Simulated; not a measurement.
Adsorption energy and surface dipole of Br on the 1x1 (100) surface of beta Ga2O3 (cut with top plane Ga + 2 O), one in a 2x1 cell, started at the site 'top Ga', worked from the runs' numbers; total energies count from the potentials' own zero.

Host crystal: beta Ga2O3, with a band gap (PBE, scalar-relativistic without spin-orbit coupling).

Calculation: PBE (plane waves to 420 eV, PAW).

Slab: 41 atoms, 10.2 Å thick at the start under the adsorbate (thin: gaps and levels are the slab's own); k 3x4x1, smearing 0.01 eV, dipole-corrected; 20 atoms held, the rest relaxed; held to the start's symmetry, so lower structures may exist; spin-polarised, ending with about 1.0 μB a cell, a value that depends on the mesh; orders that need a larger cell were not tried, no spin-orbit, no U, no dispersion correction. The slab shows no gap over 0.04 eV on its mesh. At the end it is bonded to Ga. In PBE this state lies 0.08 eV over the lowest of the starts that converged ('top O', where the adsorbate is not bonded to the surface).

```tsv
quantity	value
slab with the adsorbate	-76940.523 eV
clean slab, same cell and mesh	-74158.378 eV
reference, ½ Br2(g)	-2783.051 eV
area of the cell	36.24 Å²
change of the step from the bottom to the top vacuum level	0.333 eV
```

### Question
What is the adsorption energy against this reference?

### Answer
E(slab + adsorbate) − E(slab) − E(reference) = 0.91 eV, so in this state the adsorbate is less stable than in the reference, at a coverage of 2.76 a nm².

### Question
What dipole does adsorption add to the slab along the outward normal (Helmholtz relation, ε₀ = 0.005526 e/(V·Å))?

### Answer
p = −ε₀·A·ΔV = -0.067 e·Å = -0.32 D; its negative end points to the vacuum, which raises the vacuum level.
